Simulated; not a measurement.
Consider the following.

```
C
1.0
    0.00000     1.77264     1.77264
    1.77264     0.00000     1.77264
    1.77264     1.77264     0.00000
C
2
Direct
  0.00000   0.00000   0.00000
  0.25000   0.25000   0.25000
```

Calculation: PBE, finite-displacement electron-phonon coupling, linearised Boltzmann equation (plane waves, PAW, scalar-relativistic). Condition of this run: hydrostatic pressure 10 GPa (the target of the relaxation). Geometry: relaxed with this functional, without spin-orbit coupling, then loaded as said.

What phonon-limited electron drift mobility does this give at 300 K?

1630 cm²/(V·s).

Scattering by harmonic phonons alone: no impurities, screening or carrier-carrier scattering, bands fixed at 0 K. From a coarser fine mesh the values given move by up to 5 %. The mesh was bound by memory.
